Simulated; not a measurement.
Starting geometry of a relaxation of a model of amorphous Si35O70 on silicon (001), as a relaxation without the moments of this run left it. It is a model cell: composition and starting density were chosen by hand.

```yaml
crystal:
  lattice:
    - [10.94000, 0.00000, 0.00000]
    - [0.00000, 10.94000, 0.00000]
    - [0.00000, 0.00000, 27.80057]
  atoms:
    - { symbol: Si, position: [0.16309, 0.37672, 0.00224] }
    - { symbol: Si, position: [0.52247, 0.06205, 0.99223] }
    - { symbol: Si, position: [0.12779, 0.87225, 0.00660] }
    - { symbol: Si, position: [0.39061, 0.66716, 0.01288] }
    - { symbol: Si, position: [0.64118, 0.37560, 0.00040] }
    - { symbol: Si, position: [0.86418, 0.10373, 0.00989] }
    - { symbol: Si, position: [0.58916, 0.87344, 0.02148] }
    - { symbol: Si, position: [0.84109, 0.59198, 0.99832] }
    - { symbol: Si, position: [0.99825, 0.99514, 0.05714] }
    - { symbol: Si, position: [0.25819, 0.23553, 0.06048] }
    - { symbol: Si, position: [0.00602, 0.50407, 0.04783] }
    - { symbol: Si, position: [0.24232, 0.76079, 0.06154] }
    - { symbol: Si, position: [0.42254, 0.07345, 0.06487] }
    - { symbol: Si, position: [0.74771, 0.24976, 0.05323] }
    - { symbol: Si, position: [0.49208, 0.49756, 0.04789] }
    - { symbol: Si, position: [0.74768, 0.74743, 0.05266] }
    - { symbol: Si, position: [0.10847, 0.13515, 0.10650] }
    - { symbol: Si, position: [0.36265, 0.38913, 0.10323] }
    - { symbol: Si, position: [0.10527, 0.63630, 0.10374] }
    - { symbol: Si, position: [0.34906, 0.90162, 0.10837] }
    - { symbol: Si, position: [0.60584, 0.14203, 0.10361] }
    - { symbol: Si, position: [0.86750, 0.38995, 0.09928] }
    - { symbol: Si, position: [0.60936, 0.63150, 0.10069] }
    - { symbol: Si, position: [0.86062, 0.87952, 0.10348] }
    - { symbol: Si, position: [0.97999, 0.26537, 0.15180] }
    - { symbol: Si, position: [0.22517, 0.01567, 0.15977] }
    - { symbol: Si, position: [0.98120, 0.76151, 0.15440] }
    - { symbol: Si, position: [0.23238, 0.51220, 0.15172] }
    - { symbol: Si, position: [0.48875, 0.27185, 0.15414] }
    - { symbol: Si, position: [0.73012, 0.01055, 0.15064] }
    - { symbol: Si, position: [0.48322, 0.76657, 0.15016] }
    - { symbol: Si, position: [0.73846, 0.51463, 0.15077] }
    - { symbol: Si, position: [0.10398, 0.39004, 0.20122] }
    - { symbol: Si, position: [0.36016, 0.14455, 0.20251] }
    - { symbol: Si, position: [0.09722, 0.88933, 0.20515] }
    - { symbol: Si, position: [0.35289, 0.64381, 0.19997] }
    - { symbol: Si, position: [0.61069, 0.39749, 0.20218] }
    - { symbol: Si, position: [0.85285, 0.14115, 0.20041] }
    - { symbol: Si, position: [0.60597, 0.88947, 0.20135] }
    - { symbol: Si, position: [0.85459, 0.64050, 0.20309] }
    - { symbol: Si, position: [0.97208, 0.01699, 0.25267] }
    - { symbol: Si, position: [0.22598, 0.26317, 0.24957] }
    - { symbol: Si, position: [0.98244, 0.51933, 0.25175] }
    - { symbol: Si, position: [0.22404, 0.76364, 0.25115] }
    - { symbol: Si, position: [0.48424, 0.01856, 0.25161] }
    - { symbol: Si, position: [0.73168, 0.26962, 0.25055] }
    - { symbol: Si, position: [0.47910, 0.52078, 0.24985] }
    - { symbol: Si, position: [0.72619, 0.76618, 0.25206] }
    - { symbol: Si, position: [0.10369, 0.13910, 0.30076] }
    - { symbol: Si, position: [0.34497, 0.39562, 0.29542] }
    - { symbol: Si, position: [0.09847, 0.64756, 0.30451] }
    - { symbol: Si, position: [0.34842, 0.89342, 0.29645] }
    - { symbol: Si, position: [0.60704, 0.14996, 0.30157] }
    - { symbol: Si, position: [0.85412, 0.39753, 0.29935] }
    - { symbol: Si, position: [0.59724, 0.64615, 0.30166] }
    - { symbol: Si, position: [0.84394, 0.89589, 0.30194] }
    - { symbol: Si, position: [0.98251, 0.27457, 0.34660] }
    - { symbol: Si, position: [0.22923, 0.00983, 0.35038] }
    - { symbol: Si, position: [0.96612, 0.77816, 0.35425] }
    - { symbol: Si, position: [0.23110, 0.51801, 0.34907] }
    - { symbol: Si, position: [0.46543, 0.27369, 0.34506] }
    - { symbol: Si, position: [0.72819, 0.02385, 0.35334] }
    - { symbol: Si, position: [0.46587, 0.77542, 0.34838] }
    - { symbol: Si, position: [0.72934, 0.52406, 0.34961] }
    - { symbol: Si, position: [0.10931, 0.39037, 0.39704] }
    - { symbol: Si, position: [0.37225, 0.12331, 0.39645] }
    - { symbol: Si, position: [0.10207, 0.89173, 0.40542] }
    - { symbol: Si, position: [0.34316, 0.64847, 0.40073] }
    - { symbol: Si, position: [0.58025, 0.41331, 0.39192] }
    - { symbol: Si, position: [0.87950, 0.14405, 0.39854] }
    - { symbol: Si, position: [0.56525, 0.92329, 0.39581] }
    - { symbol: Si, position: [0.83388, 0.65730, 0.40421] }
    - { symbol: Si, position: [0.04738, 0.07537, 0.44877] }
    - { symbol: Si, position: [0.21839, 0.23501, 0.44436] }
    - { symbol: Si, position: [0.00065, 0.54370, 0.44439] }
    - { symbol: Si, position: [0.15570, 0.75523, 0.52741] }
    - { symbol: Si, position: [0.16436, 0.70570, 0.44627] }
    - { symbol: Si, position: [0.73599, 0.22609, 0.45064] }
    - { symbol: Si, position: [0.50358, 0.56564, 0.44704] }
    - { symbol: Si, position: [0.65383, 0.76905, 0.44882] }
    - { symbol: Si, position: [0.73963, 0.40491, 0.80543] }
    - { symbol: Si, position: [0.31263, 0.93209, 0.58612] }
    - { symbol: Si, position: [0.56733, 0.76783, 0.84302] }
    - { symbol: Si, position: [0.21435, 0.39694, 0.71926] }
    - { symbol: Si, position: [0.58848, 0.16682, 0.80680] }
    - { symbol: Si, position: [0.02594, 0.05747, 0.72499] }
    - { symbol: Si, position: [0.55010, 0.27727, 0.65489] }
    - { symbol: Si, position: [0.70197, 0.99940, 0.51321] }
    - { symbol: Si, position: [0.74265, 0.06547, 0.75039] }
    - { symbol: Si, position: [0.66312, 0.19167, 0.91167] }
    - { symbol: Si, position: [0.25865, 0.91808, 0.73204] }
    - { symbol: Si, position: [0.38443, 0.37298, 0.52281] }
    - { symbol: Si, position: [0.87943, 0.20563, 0.85353] }
    - { symbol: Si, position: [0.77509, 0.26979, 0.70891] }
    - { symbol: Si, position: [0.80403, 0.54784, 0.70276] }
    - { symbol: Si, position: [0.06016, 0.98264, 0.62176] }
    - { symbol: Si, position: [0.77910, 0.95640, 0.88463] }
    - { symbol: Si, position: [0.30828, 0.53367, 0.92687] }
    - { symbol: Si, position: [0.96765, 0.10105, 0.52704] }
    - { symbol: Si, position: [0.88222, 0.37274, 0.52539] }
    - { symbol: Si, position: [0.27824, 0.04148, 0.93262] }
    - { symbol: Si, position: [0.38190, 0.17174, 0.73795] }
    - { symbol: Si, position: [0.48122, 0.54051, 0.85987] }
    - { symbol: Si, position: [0.00182, 0.74145, 0.57994] }
    - { symbol: Si, position: [0.96422, 0.75032, 0.92307] }
    - { symbol: Si, position: [0.11952, 0.66552, 0.86961] }
    - { symbol: Si, position: [0.23688, 0.54440, 0.78691] }
    - { symbol: Si, position: [0.01042, 0.41227, 0.69389] }
    - { symbol: Si, position: [0.05226, 0.21156, 0.93308] }
    - { symbol: Si, position: [0.41599, 0.76364, 0.66058] }
    - { symbol: Si, position: [0.87397, 0.51559, 0.61902] }
    - { symbol: Si, position: [0.48649, 0.13287, 0.56259] }
    - { symbol: Si, position: [0.64439, 0.78719, 0.73103] }
    - { symbol: Si, position: [0.30852, 0.88229, 0.84557] }
    - { symbol: Si, position: [0.38146, 0.48190, 0.62878] }
    - { symbol: O, position: [0.45146, 0.85822, 0.85598] }
    - { symbol: O, position: [0.69601, 0.85401, 0.49735] }
    - { symbol: O, position: [0.62088, 0.30976, 0.79483] }
    - { symbol: O, position: [0.44720, 0.13910, 0.78881] }
    - { symbol: O, position: [0.76694, 0.32476, 0.49345] }
    - { symbol: O, position: [0.58482, 0.75910, 0.78354] }
    - { symbol: O, position: [0.83537, 0.03173, 0.53604] }
    - { symbol: O, position: [0.39155, 0.62882, 0.63636] }
    - { symbol: O, position: [0.71121, 0.04800, 0.92482] }
    - { symbol: O, position: [0.35855, 0.05800, 0.56076] }
    - { symbol: O, position: [0.28036, 0.42704, 0.96949] }
    - { symbol: O, position: [0.94735, 0.12999, 0.96033] }
    - { symbol: O, position: [0.89018, 0.87403, 0.90722] }
    - { symbol: O, position: [0.42012, 0.86087, 0.61590] }
    - { symbol: O, position: [0.26652, 0.00158, 0.87633] }
    - { symbol: O, position: [0.88997, 0.02960, 0.75093] }
    - { symbol: O, position: [0.82523, 0.42530, 0.57585] }
    - { symbol: O, position: [0.92287, 0.29010, 0.69850] }
    - { symbol: O, position: [0.59530, 0.03543, 0.55137] }
    - { symbol: O, position: [0.29052, 0.89437, 0.78824] }
    - { symbol: O, position: [0.00722, 0.45614, 0.63690] }
    - { symbol: O, position: [0.22334, 0.94481, 0.97133] }
    - { symbol: O, position: [0.60443, 0.28947, 0.95134] }
    - { symbol: O, position: [0.05365, 0.05374, 0.57050] }
    - { symbol: O, position: [0.54717, 0.76323, 0.68761] }
    - { symbol: O, position: [0.22217, 0.77190, 0.86527] }
    - { symbol: O, position: [0.32264, 0.65694, 0.96044] }
    - { symbol: O, position: [0.27249, 0.27521, 0.74442] }
    - { symbol: O, position: [0.73702, 0.48721, 0.98530] }
    - { symbol: O, position: [0.11724, 0.60394, 0.81290] }
    - { symbol: O, position: [0.68544, 0.93262, 0.72874] }
    - { symbol: O, position: [0.57401, 0.16246, 0.86596] }
    - { symbol: O, position: [0.17183, 0.54977, 0.90063] }
    - { symbol: O, position: [0.13666, 0.66474, 0.57704] }
    - { symbol: O, position: [0.26779, 0.31567, 0.49267] }
    - { symbol: O, position: [0.95856, 0.48099, 0.49727] }
    - { symbol: O, position: [0.69845, 0.27028, 0.65776] }
    - { symbol: O, position: [0.74993, 0.67942, 0.72097] }
    - { symbol: O, position: [0.51323, 0.41794, 0.64146] }
    - { symbol: O, position: [0.31099, 0.80140, 0.70050] }
    - { symbol: O, position: [0.67852, 0.09409, 0.46881] }
    - { symbol: O, position: [0.84428, 0.05790, 0.84810] }
    - { symbol: O, position: [0.26651, 0.85141, 0.53996] }
    - { symbol: O, position: [0.50203, 0.17724, 0.61744] }
    - { symbol: O, position: [0.04555, 0.78521, 0.97063] }
    - { symbol: O, position: [0.28442, 0.43432, 0.66992] }
    - { symbol: O, position: [0.42161, 0.06120, 0.94645] }
    - { symbol: O, position: [0.20751, 0.95833, 0.62641] }
    - { symbol: O, position: [0.36720, 0.55267, 0.81241] }
    - { symbol: O, position: [0.05548, 0.34039, 0.96238] }
    - { symbol: O, position: [0.45200, 0.48598, 0.49471] }
    - { symbol: O, position: [0.48754, 0.23543, 0.70535] }
    - { symbol: O, position: [0.49739, 0.76895, 0.99974] }
    - { symbol: O, position: [0.62424, 0.29168, 0.42312] }
    - { symbol: O, position: [0.73840, 0.42052, 0.72887] }
    - { symbol: O, position: [0.99087, 0.84981, 0.62049] }
    - { symbol: O, position: [0.19246, 0.16272, 0.93724] }
    - { symbol: O, position: [0.00267, 0.06297, 0.66495] }
    - { symbol: O, position: [0.01688, 0.22132, 0.87597] }
    - { symbol: O, position: [0.88938, 0.64973, 0.59346] }
    - { symbol: O, position: [0.96586, 0.25113, 0.53426] }
    - { symbol: O, position: [0.34178, 0.43209, 0.57525] }
    - { symbol: O, position: [0.11029, 0.92711, 0.72848] }
    - { symbol: O, position: [0.94663, 0.52919, 0.72323] }
    - { symbol: O, position: [0.78507, 0.26502, 0.89352] }
    - { symbol: O, position: [0.85569, 0.28631, 0.80508] }
    - { symbol: O, position: [0.47936, 0.25667, 0.52956] }
    - { symbol: O, position: [0.87096, 0.64500, 0.94349] }
    - { symbol: O, position: [0.32627, 0.04634, 0.71526] }
    - { symbol: O, position: [0.68609, 0.85752, 0.86028] }
```

These are PBE, scalar-relativistic without spin-orbit coupling (plane waves to 420 eV, PAW) values and carry that method's errors. Sampling: the zone centre alone; Fermi-Dirac width 0.01 eV; collinear spin, started from moments on atoms (at the end a net moment of 0.0 μB, with unpaired spins of both signs, a broken-symmetry state; no other order was tried). The cell may change along c alone.

Cut-offs for bonds: Si-Si 2.60 Å, Si-O 1.96 Å, O-O 1.58 Å. Two cations that share two anions don't count as bonded, nor two that share one unless they lie closer than Si-Si 2.38 Å.

What does the relaxation do?

The energy falls by 1 meV/atom in 10 steps, and the largest force component goes from 1.04 to 0.030 eV/Å. Self-consistency was reached. The volume changes by -0.0 %, to 3326.4 Å³ (the energy change holds a step of up to some meV/atom where a fresh plane-wave basis is taken at the new cell). Stress components of up to 2.0 GPa stay. Mean coordination at one set of cut-offs (for Si, both Si-Si and Si-O bonds count; crystal and film together): Si 3.84 to 3.84, O 2.00 to 2.00.

How do the atoms move (Å, apart from the cell's own change and a common shift)?


```tsv
atom	dx	dy	dz
Si86	-0.05	-0.08	-0.06
O138	0.00	0.07	-0.04
Si2	-0.01	0.07	-0.02
Si7	-0.02	0.05	-0.01
O168	-0.02	0.04	0.01
Si14	-0.02	-0.02	-0.03
Si103	0.01	-0.04	0.00
O133	0.02	-0.02	0.04
O136	-0.02	-0.04	-0.01
Si96	0.01	-0.01	-0.04
Si6	0.03	-0.03	-0.01
Si22	-0.01	-0.03	-0.02
Si81	0.01	0.00	0.03
Si16	-0.02	0.03	0.00
Si9	0.02	0.02	0.02
O173	-0.01	-0.02	-0.03
O143	-0.03	-0.01	-0.02
Si13	0.00	-0.03	-0.01
Si17	0.02	0.00	0.03
O127	0.01	-0.02	-0.02
O146	0.03	0.00	0.01
Si8	-0.01	0.02	0.01
O144	0.00	0.02	0.02
O140	0.00	0.02	0.01
Si84	0.00	0.02	0.01
O139	0.01	-0.01	-0.02
O160	-0.01	0.01	0.02
Si104	0.01	-0.02	-0.01
O161	0.01	0.02	0.01
O145	-0.02	-0.01	0.01
Si83	0.01	-0.01	0.02
Si20	-0.01	-0.01	0.02
O132	-0.02	0.00	-0.01
Si89	-0.01	0.01	0.02
O126	-0.01	0.01	0.02
O124	0.01	0.02	0.00
O184	-0.02	0.01	0.01
Si26	0.01	-0.01	0.02
O171	0.01	-0.01	-0.01
Si106	0.00	-0.01	0.02
O185	0.00	0.02	0.00
Si90	0.00	0.02	0.01
O130	-0.02	-0.01	0.00
Si5	-0.01	0.02	-0.01
O123	0.02	0.01	0.00
O119	-0.01	0.02	0.00
Si94	0.00	0.01	0.02
O162	-0.01	-0.01	-0.01
O135	-0.02	-0.01	0.00
Si107	-0.01	0.02	0.01
O118	0.02	0.00	-0.01
O152	0.01	-0.01	0.01
Si4	0.00	0.02	0.00
O148	0.00	-0.01	0.02
Si85	-0.01	0.01	0.01
O172	0.01	0.01	-0.01
Si76	0.01	-0.01	-0.01
O179	0.00	0.00	-0.02
O149	0.02	-0.01	0.00
O170	0.00	0.01	-0.02
Si99	0.00	0.00	-0.02
O120	0.01	-0.01	-0.01
Si3	0.00	0.01	0.02
O175	0.01	-0.01	0.00
O181	0.01	-0.01	-0.01
O178	0.00	0.01	0.01
Si32	0.00	-0.01	-0.01
Si11	-0.01	0.00	0.01
O137	-0.01	0.01	0.00
Si111	-0.01	-0.01	-0.01
Si114	0.00	-0.01	0.01
O183	-0.01	0.01	0.01
O131	0.01	0.01	0.01
Si105	0.00	0.01	0.01
O121	0.01	0.00	0.01
Si91	0.01	0.00	0.01
Si21	-0.01	-0.01	-0.01
Si15	0.00	0.01	0.00
O176	0.00	0.00	0.02
Si113	0.01	0.00	0.01
Si102	-0.01	0.01	0.00
Si31	0.00	-0.01	0.01
O141	0.00	-0.01	0.00
Si24	0.00	0.01	0.00
O163	0.01	0.01	0.00
O142	-0.01	0.01	0.01
Si40	0.00	-0.01	-0.01
O180	0.00	0.01	-0.01
Si115	0.01	0.01	0.00
O147	-0.01	0.01	0.01
O155	0.00	0.01	-0.01
Si78	0.00	-0.01	-0.01
Si110	0.01	0.01	0.00
O159	0.01	0.00	0.00
Si98	0.01	0.00	0.01
O165	-0.01	-0.01	0.01
Si48	0.00	-0.01	-0.01
Si82	0.01	0.00	-0.01
O116	0.00	0.00	-0.01
Si70	0.00	0.00	-0.01
Si12	0.00	-0.01	0.01
Si1	-0.01	0.00	0.01
Si73	0.00	0.00	-0.01
O154	0.01	0.00	0.00
O129	0.01	0.01	0.00
O177	0.01	0.00	0.01
Si97	0.00	0.01	0.01
O174	0.01	0.01	-0.01
O128	0.00	0.01	0.01
Si101	-0.01	0.00	0.00
O182	0.01	0.01	0.01
Si112	0.01	0.00	0.00
Si56	0.00	-0.01	0.00
Si34	0.01	0.00	0.00
Si19	-0.01	-0.01	0.00
Si36	0.00	-0.01	0.01
O125	0.01	0.00	0.00
Si10	0.00	-0.01	0.01
Si77	0.00	0.00	-0.01
O167	-0.01	0.01	0.00
Si95	0.00	0.00	-0.01
O153	0.00	0.00	-0.01
O164	0.00	0.00	-0.01
O157	0.00	0.00	-0.01
Si47	0.00	-0.01	0.00
Si87	0.01	0.00	0.00
O156	0.00	-0.01	-0.01
Si50	0.00	-0.01	0.00
Si18	0.00	0.00	-0.01
Si29	0.00	0.00	-0.01
Si66	0.00	-0.01	0.00
Si62	0.00	-0.01	0.00
Si68	0.00	0.00	-0.01
Si23	0.00	0.01	0.00
Si35	-0.01	0.00	0.00
Si41	0.00	0.00	0.00
Si37	0.00	-0.01	0.00
Si42	0.00	-0.01	0.00
O134	0.01	0.00	0.00
Si109	0.01	0.00	0.00
Si108	0.00	-0.01	0.00
O150	0.00	0.00	0.00
Si55	0.00	-0.01	0.00
Si27	0.00	0.00	0.00
Si93	0.00	0.00	0.00
Si45	0.00	0.00	0.00
Si74	0.01	0.00	0.00
Si92	0.00	0.00	0.00
Si88	0.00	0.00	0.00
Si25	0.00	0.00	0.00
Si30	0.00	0.00	0.00
Si60	0.00	-0.01	0.00
O158	0.00	0.00	0.00
Si100	0.00	0.00	0.00
Si44	0.00	0.00	0.00
O166	0.00	0.00	0.00
Si61	0.00	0.00	0.00
O122	0.00	0.00	0.00
Si38	0.00	0.00	0.00
Si63	0.00	0.00	0.00
O117	0.00	0.00	0.00
Si53	0.00	0.00	0.00
Si59	0.00	0.00	0.00
Si80	0.00	0.00	0.00
Si57	0.00	0.00	0.00
Si51	0.00	0.00	0.00
Si71	0.00	0.00	0.00
Si28	0.00	0.00	0.00
O169	0.00	0.00	0.00
Si49	0.00	0.00	0.00
Si65	0.00	0.00	0.00
Si52	0.00	0.00	0.00
Si39	0.00	0.00	0.00
Si64	0.00	0.00	0.00
Si67	0.00	0.00	0.00
Si33	0.00	0.00	0.00
Si54	0.00	0.00	0.00
Si72	0.00	0.00	0.00
Si75	0.00	0.00	0.00
O151	0.00	0.00	0.00
Si69	0.00	0.00	0.00
Si43	0.00	0.00	0.00
Si79	0.00	0.00	0.00
Si46	0.00	0.00	0.00
Si58	0.00	0.00	0.00
```
